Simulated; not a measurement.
Defect migration in beta Ga2O3: interstitial Cu, charge state +1. Level of theory: PBE, PAW (plane waves to 420 eV).

Cell of 120 host sites held at the relaxed PBE lattice; the Γ point alone; Fermi-Dirac width 0.01 eV, spin-restricted; finite-size errors left in. Static, classical nuclei. The charge state is imposed; whether it is stable for some Fermi level was not computed. Sites that were not tried may lie lower. The start lies 1.03 eV above the lowest site run (PBE).

Barriers: single points on a 2×2×2 k-point mesh shifted by half a step at the bands' geometries (they differ from the bands' own by up to 0.07 eV, and are uncertain by about as much).

The step: several atoms move together, Cu the farthest; the atom moves 3.08 Å along (0.00, 1.00, 0.00) of the unit cell; the moving atom starts with neighbours 2 O at 1.79 Å and ends with 2 O at 1.79 Å.

Question: What migration barrier of this step does PBE, PAW give?

Answer: 0.97 eV, the same both ways. At the saddle the moving atom has neighbours 2 Ga at 2.22; O at 2.10, 2 O at 2.13, O at 2.14, O at 2.16, O at 2.20 Å. The saddle point's order was not checked, and it lies on a symmetry element of the cell, where a band can be held.
